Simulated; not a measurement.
```xyz
2
Lattice="0.0000 2.1234 2.1234 2.1234 0.0000 2.1234 2.1234 2.1234 0.0000" Properties=species:S:1:pos:R:3 pbc="T T T"
N      0.0000     0.0000     0.0000
Ti     2.1234     2.1234     2.1234
```

The cell is fixed at its relaxed static size. Melting and transitions to other phases are not modelled. An odd repeat of the supercell leaves out some zone-boundary points, where instabilities often lie. No magnetic order is allowed for.

Q: Is this phase dynamically stable in the harmonic approximation, and at 300, 1500 K by the stochastic self-consistent harmonic approximation in a 3×3×3 supercell, DFT at the PBE level? Give the softest mode in each case.

A: Harmonic: softest mode 189 cm⁻¹ at q = (0.00, 0.00, 0.33), so stable at the wave vectors of the supercell. 300 K: stable, softest second derivative of the free energy 193 cm⁻¹ (error under 1) at q = (0.00, 0.00, 0.33), at 3.2 GPa in this cell. 1500 K: stable, softest second derivative of the free energy 197 cm⁻¹ (error under 1) at q = (0.00, 0.00, 0.33), at 11.1 GPa in this cell. The verdict is statistical, holds for these wave vectors and this fixed cell alone, and errs towards stability where frames are few. Wave vectors are fractions of the primitive cell's reciprocal vectors.
